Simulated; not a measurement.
**PBE-D3(BJ) against r2SCAN+rVV10: SnO, uniaxial stress, 3 GPa compression along x**

The reference is SnO in the litharge type structure (space group P4/nmm, No. 129; a = 3.836 Å, c = 4.757 Å; layered, stacked along the Cartesian z axis). Axes: x, y, z lie along a, b, c of the conventional cell.

(Cell as relaxed with PBE-D3(BJ).)

Levels (PAW, earlier PAW set): PBE-D3(BJ) (420 eV, without spin-orbit coupling); r2SCAN+rVV10 (500 eV, spin-orbit coupling left out).

Each level relaxes its own structure.

| base | PBE-D3(BJ) | r2SCAN+rVV10 |
|---|---|---|
| volume per atom | 17.50 Å³ | 17.13 Å³ |
| lattice parameter a | 3.836 Å | 3.793 Å |
| band gap | zero | zero |

Now apply this change: uniaxial stress, 3 GPa compression along x; all other stress components relax to zero.

```tsv
quantity	PBE-D3(BJ)	r2SCAN+rVV10
energy relative to the base (free energy F)	+15 meV/atom	+14 meV/atom
volume per atom	17.41 Å³	17.20 Å³
```

PBE-D3(BJ)'s energy relative to the base lies 0.4 meV/atom above r2SCAN+rVV10's; PBE-D3(BJ)'s volume per atom lies 0.21 Å³ above r2SCAN+rVV10's (1.2 %). Neither level is exact; r2SCAN+rVV10 is the comparison here, not a measurement.

Load acts through the strain it causes; cell and atoms are relaxed under it. Beyond what the load breaks, stability against distortions was not tested. All final runs are without spin polarisation. The zero or small gap of SnO can change with the level of theory.
